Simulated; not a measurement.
The reference is MgSe in the rock salt structure (space group Fm-3m, No. 225).

```yaml
crystal:
  lattice:
    - [0.00000, 2.73608, 2.73608]
    - [2.73608, 0.00000, 2.73608]
    - [2.73608, 2.73608, 0.00000]
  atoms:
    - { symbol: Se, position: [0.00000, 0.00000, 0.00000] }
    - { symbol: Mg, position: [0.50000, 0.50000, 0.50000] }
```

Cartesian axes are those of the cell as printed.

Calculations: r2SCAN (plane waves to 500 eV, PAW, spin-orbit coupling left out).

One thing is altered: tensor shear ε_xz = +2.88 % (engineering shear γ = 0.0576); the atoms relax in the strained cell.

Q: Predict the stress tensor and what it implies for the stiffness.

A: Stress of the strained cell less that of the base (GPa, compression positive):
```
   0.16    0.00   -2.81
   0.00   -0.11    0.00
  -2.81    0.00    0.16
```

Then −Δσ/γ with γ = 2ε = 0.0576 gives secant stiffness values (nonlinear terms included at this strain): C55 ≈ 49 GPa.

As a check, the harmonic strain energy −½ V₀ Δσ:ε is 10 meV/atom; the computed energy rise is 10 meV/atom.

No phonon test of stability was made.

The program is a code for electronic structure.
